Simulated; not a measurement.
Unnamed-code run on Tl2Pd (P1, 6 atoms in the cell): self-consistent single point.

Method: PBEsol, default PAW files made with PBE (plane waves; the unnamed code).

```yaml
crystal:
  lattice:
    - [4.43625, -3.39313, 0.00000]
    - [4.43625, 3.39313, 0.00000]
    - [-3.74448, 0.00000, 4.43832]
  atoms:
    - { symbol: Tl, position: [0.50474, 0.83692, 0.17771] }
    - { symbol: Tl, position: [0.50001, 0.16783, 0.83356] }
    - { symbol: Tl, position: [0.16783, 0.50001, 0.33356] }
    - { symbol: Tl, position: [0.83217, 0.49999, 0.66644] }
    - { symbol: Pd, position: [0.00080, 0.99920, 0.25000] }
    - { symbol: Pd, position: [0.99920, 0.00080, 0.75000] }
```

Reference input (self-consistent single point, DFT, PBEsol, plane waves, default PAW files made with PBE): basis.ecutwfc = 420 eV; kpoints.mp_grid.grid = 4 4 5; hamiltonian.xc = pbesol; hamiltonian.pseudopotentials = {kind: paw} (the program's default PAW files); scf.occupations.method = fermi_dirac; scf.occupations.width = 0.1 eV. This run's input differs from it in these lines:

Unnamed-code input:
```diff
@@ -16,3 +16,3 @@
 kpoints:
-  mp_grid: { grid: [4, 4, 5] }
+  mp_grid: { grid: [7, 7, 8] }
 hamiltonian:
@@ -21,3 +21,3 @@
 scf:
-  occupations: { method: fermi_dirac, width: 0.1 eV }
+  occupations: { method: methfessel_paxton, width: 0.01 eV }
 output:
```

Output, abridged:

```
SCF iter   1: F=—  HF=-58996.987172 eV  |F-HF|=—  |Δ(HF+E_count)|=         —  Δρ=6.52e-3  dr2=6.55e-2  ethr=1.77e-3  ⟨swp⟩=6.0  Hψ=37444  notcnv=0
all-band conjugate gradients solve this SCF's bands
preconditioner: auto → Kerker (q_TF=auto, 2.545 Å⁻¹)
SCF iter   2: F=—  HF=-58996.976903 eV  |F-HF|=—  |Δ(HF+E_count)|=   1.03e-2  S|Δr|=    0.00e0  Δρ=2.60e-3  dr2=1.12e-2  ethr=7.45e-5  ⟨swp⟩=3.0  Hψ=19332  notcnv=0  defer=704
   [... lines left out ...]
SCF iter   5: F=—  HF=-58996.974369 eV  |F-HF|=—  |Δ(HF+E_count)|=   2.19e-6  S|Δr|=    0.00e0  Δρ=3.40e-5  dr2=2.64e-6  ethr=3.66e-8  ⟨swp⟩=2.3  Hψ=15577  notcnv=0  defer=704
SCF iter   6: F=—  HF=-58996.974369 eV  |F-HF|=—  |Δ(HF+E_count)|=   2.14e-7  S|Δr|=    0.00e0  Δρ=9.68e-6  dr2=2.11e-7  ethr=3.00e-9  ⟨swp⟩=2.4  Hψ=13171  notcnv=0  defer=704
SCF iter   7: F=-58996.974369 eV  HF=-58996.974369 eV  |F-HF|=1.37e-8  |Δ(HF+E_count)|=   2.95e-8  S|Δr|=    0.00e0  Δρ=2.34e-6  dr2=1.92e-8  ethr=1.14e-10  ⟨swp⟩=8.5  Hψ=39957  notcnv=0
SCF 1 converged in 7 iterations: F = -58996.974369 eV  dr2 = 1.92e-8
Stability not checked (fill_not_monotonic)
Free energy (F): -58996.974369 eV
Internal energy: -58996.974374 eV  (E = F + TS)
E sigma→0 (E₀):  -58996.974370 eV
Entropy (-TS):   0.000005 eV (0.001 meV/atom)
Fermi energy:    13.367438 eV
--- Forces (eV/Å), atoms counted from 1 ---
  atom   1  Tl    -0.00122966     0.04348055    -0.15491826
  atom   2  Tl    -0.03971823     0.01286789     0.04598053
  atom   3  Tl    -0.00896364     0.00649702     0.01540951
  atom   4  Tl     0.02375017    -0.00652078     0.03192668
  atom   5  Pd     0.01111043     0.02251457    -0.00212334
  atom   6  Pd     0.01504918    -0.07883733     0.06372404
--- Stress (GPa, compression-positive) ---
       -1.583319      -0.058981       0.230436
       -0.058981      -1.593573       0.030822
        0.230436       0.030822      -2.433104
  P = ⅓ Tr σ = -1.8700 GPa (-18.700 kbar)
  The stress holds the Pulay correction. Without it, at fixed plane waves, as pw.x and ABINIT print it: P = -1.9188 GPa
```

The run converged in 7 iterations. Against the reference run the free energy hardly moves (within 1 meV/atom), the pressure goes from -1.77 to -1.87 GPa, the zz stress (positive for compression) goes from -1.43 to -2.43 GPa and the largest force moves little (0.157 to 0.161 eV/Å). Mesh and smearing change together here, and a width of 0.01 eV needs a dense mesh in a metal, so neither zz stress can be taken as converged.

The starting cell comes from a database of computed structures (which also holds hypothetical and non-ambient phases and stackings), without a prior relaxation at this level. Its lattice was rescaled by up to half a per cent. One atom was moved a little off its site on purpose. Spin polarisation is off. The unnamed code's pressure includes its estimate of the finite-basis (Pulay) stress.

Cost on one core of a shared machine: roughly 2 min.
